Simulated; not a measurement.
Step 2 of the relaxation of Zn interstitial in alpha quartz, charge +1: positions (Å) and forces (eV/Å). These are PBE, PAW (plane waves to 420 eV) values and carry that method's errors. 2×2×2 Γ-centred k-points, spin-polarised from a moment of 1 μB. The relaxation began from the geometry relaxed at the charge before, with small random moves. Other starts of this defect can end lower.

```
73
Lattice="10.0423 0.0000 0.0000 -5.0211 8.6968 0.0000 0.0000 0.0000 11.0190" Properties=species:S:1:pos:R:3:forces:R:3 pbc="T T T"
Si    -1.1791     2.0770     1.7295    0.0352   -0.1261    0.2813
Si     2.3351    -0.0310     3.6284    0.6828    0.9257    1.2390
Si     1.3548     2.3115    -0.0337    0.1980   -0.0329    0.0779
O     -1.0621     3.2462     2.8549   -0.0309   -0.0949   -0.2257
O      0.2699     1.7728     1.0580   -0.1406    0.0251    0.0035
O      1.4474     1.0748     4.4621    0.3352   -1.4266   -1.3115
O      0.8314     3.6471     4.7382   -0.0346   -0.4554   -0.0127
O      3.3701     0.6857     2.6041   -0.2859    0.0658   -0.2363
O      2.7809     2.5347     0.7191    0.3230   -0.0740    0.3034
Si    -1.1974     2.1202     7.4017   -0.1752   -0.0013   -0.4932
Si     2.4320     0.0564     9.1377    0.1723    0.1837   -0.4235
Si     1.2802     2.2653     5.4959    0.3406    1.5903    1.0093
O     -1.0696     3.2191     8.5826    0.0795    0.1225    0.2802
O      0.2240     1.8512     6.6612    0.0554   -0.0183   -0.0101
O      1.5158     1.2234     9.7894   -0.1370   -0.0575    0.0901
O      0.8864     3.7283    10.3412   -0.1483    0.1539   -0.0382
O      3.3692     0.7201     7.9558   -0.0671    0.2280    0.2056
O      2.7348     2.6378     6.2067   -1.2927    0.1289   -0.8361
Si    -3.7315     6.4545     1.7629   -0.1643    0.0293    0.2340
Si    -0.1166     4.3175     3.5999   -0.1091    0.2534    0.6619
Si    -1.1866     6.6996    -0.0168    0.1542    0.0376    0.0172
O     -3.6055     7.5346     2.9985   -0.5060   -0.3435   -0.5584
O     -2.2737     6.2377     1.1032    0.0161   -0.0594   -0.0765
O     -1.1453     5.3481     4.3639    0.0609   -0.1769   -0.2141
O     -1.6625     7.9464     4.7768   -1.0314   -0.8198   -0.2850
O      0.8154     5.1185     2.5521    0.1646    0.1845   -0.2975
O      0.2390     6.9868     0.7165    0.0689   -0.0458    0.0756
Si    -3.7717     6.4311     7.3979    0.0916    0.0093   -0.2848
Si    -0.1181     4.3701     9.2276    0.1882   -0.1693   -0.2896
Si    -1.3183     6.4599     5.5007   -0.0498    0.0847    0.0299
O     -3.5522     7.6481     8.4436   -0.1026   -0.0894    0.0897
O     -2.3700     6.0510     6.6440    0.1074    0.0971   -0.0949
O     -1.0369     5.5210     9.8927   -0.1133    0.0408    0.1060
O     -1.6479     8.0745    10.2734   -0.0277    0.0063    0.0415
O      0.7592     5.0159     7.9981    0.0193   -0.2144    0.3764
O      0.1465     6.8784     6.1944    0.0024   -0.9571    0.4943
Si     3.8640     2.0585     1.8528   -0.5821   -0.2958   -0.2230
Si     7.4745    -0.0001     3.6438    0.2321    1.2669    0.7610
Si     6.2968     2.2602    -0.0120    0.0672   -0.3204   -0.0410
O      3.9950     3.2123     2.9922   -0.4301   -0.5190   -0.3674
O      5.3005     1.7273     1.1753    0.1210    0.2246   -0.1867
O      6.5164     1.1262     4.5135    0.9802    0.0726   -1.2593
O      5.9405     3.8118     4.7317    0.0242   -0.2076   -0.2190
O      8.3742     0.7368     2.5209   -0.1462   -0.2761   -0.0160
O      7.7801     2.5045     0.6054    0.0229    0.0713   -0.0057
Si     3.7517     2.1936     7.3411    1.3548   -1.1599   -0.1125
Si     7.3528     0.0299     9.1446   -0.1919    0.2327   -0.4342
Si     6.4175     2.4700     5.4786   -0.0527   -0.0074    0.9613
O      3.9464     3.2858     8.4849   -0.0630    0.4574    0.5629
O      5.2342     1.8783     6.5395   -0.1742    1.0305    0.3940
O      6.3711     1.1362     9.8248    0.0166    0.0265    0.0921
O      5.7683     3.6627    10.3890    0.0305    0.0453    0.2135
O      8.2743     0.7195     7.9846    0.0267   -0.1056    0.2524
O      7.7975     2.7134     6.2819   -0.0805    0.0522   -0.1239
Si     1.2956     6.5055     1.8548   -0.2672    0.2397    0.4506
Si     4.9104     4.3779     3.5769   -0.0722    1.0536    1.5213
Si     3.7867     6.7071     0.0095   -0.0103   -0.0142   -0.1942
O      1.3776     7.6692     3.0505   -0.3153   -0.8498   -0.9339
O      2.7628     6.2946     1.2045    0.0267   -0.0382    0.0158
O      3.9518     5.4714     4.3599    0.3855   -0.6258   -0.8109
O      3.3792     8.0334     4.7913    0.1731   -0.1898   -0.0845
O      5.7936     5.0594     2.4199    0.2144    0.2263   -0.5088
O      5.2507     7.0035     0.6560    0.1300   -0.0368    0.0523
Si     1.2961     6.3841     7.3504   -0.3676    0.3560   -0.6445
Si     4.8561     4.3907     9.2725   -0.1500   -0.0728   -0.5493
Si     3.8112     6.6177     5.4827   -0.1776    0.1738    0.1272
O      1.3897     7.6130     8.4026    0.0697   -0.1414    0.2061
O      2.6644     6.1369     6.5384    0.1407   -0.0281    0.1648
O      3.8686     5.4908     9.9410    0.0126    0.0609    0.1590
O      3.2737     8.0518    10.2722    0.1724   -0.1499    0.2184
O      5.8116     5.0776     8.1495   -0.0568    0.0048    0.2279
O      5.2042     6.8823     6.2580    0.1388    0.0409    0.2016
Zn     5.0477     0.0828     5.4922    0.1185    0.3988    0.2039
```

The cell's energy here lies 0.92 eV above the relaxed end, reached after 7 steps.
